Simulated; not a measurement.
A working input for Be₅Au (F-43m, 6 atoms in the cell) (DFT, RPBE, plane waves, default PAW files made with PBE):

Input:
```yaml
# Be5Au
crystal:
  lattice:
    - [0.000000, 3.082948, 3.082948]
    - [3.082948, 0.000000, 3.082948]
    - [3.082948, 3.082948, 0.000000]
  atoms:
    - { symbol: Be, position_ang: [3.853685, 3.853685, 3.853685] }
    - { symbol: Be, position_ang: [3.853685, 2.312211, 2.312211] }
    - { symbol: Be, position_ang: [2.312211, 2.312211, 3.853685] }
    - { symbol: Be, position_ang: [2.312211, 3.853685, 2.312211] }
    - { symbol: Au, position_ang: [0.000000, 0.000000, 0.000000] }
    - { symbol: Be, position_ang: [1.541474, 1.541474, 1.541474] }
basis:
  ecutwfc: 420.0
kpoints:
  mp_grid: { grid: [12, 12, 12] }
hamiltonian:
  xc: rpbe
  pseudopotentials: { kind: paw }
scf:
  occupations: { method: cold, width: 0.1 }
output:
  forces: true
  eigenvalues: true
  stress: true
```

The run converged in 5 iterations: free energy E − TS (on the zero of these files) -13632.3777 eV; Fermi level (on the code's own zero) 12.26 eV; pressure -0.44 GPa; largest force (vector length) 0.069 eV/Å. Each of these slips is then made, one at a time:

(1) The atoms keep their fractional coordinates, so all `position_ang` values are scaled up along with the lattice (those lines are not shown):
```diff
-    - [0.000000, 3.082948, 3.082948]
-    - [3.082948, 0.000000, 3.082948]
-    - [3.082948, 3.082948, 0.000000]
+    - [0.000000, 5.825927, 5.825927]
+    - [5.825927, 0.000000, 5.825927]
+    - [5.825927, 5.825927, 0.000000]
```

(2)
```diff
-  occupations: { method: cold, width: 0.1 }
+  occupations: { method: fixed }
```

### Question
How does each altered input end?

### Answer

(1) Cell lengths in the wrong unit (bohr against Å). The run converged in 9 iterations without an error; against the sound input the free energy rises by 3.27 eV/atom, the pressure goes from -0.44 to -0.83 GPa and the largest force goes from 0.069 to 0.002 eV/Å.

(2) An odd electron count with paired, fixed occupations. The program stopped before any SCF iteration.
```
Error: inconsistent input (scf.occupations.method, magnetization): a σ = 0 step fill (method: fixed, or a smearing width below the step floor) cannot realise an odd electron count (29) without a locked total moment — the per-k integer fill puts the same N_el/2 bands in each spin channel; set magnetization.spin_polarized: true with magnetization.spi [...]
```

The starting cell comes from a database of published, mostly measured structures (it also holds non-ambient and calculated ones), without a prior relaxation at this level. Its lattice was rescaled by a random factor within 2.5 % of one. The program's pressure includes its estimate of the finite-basis (Pulay) stress.

Left out of this page: 4 runs of the series outside the window shown, repeating another row's setting, or not comparable.
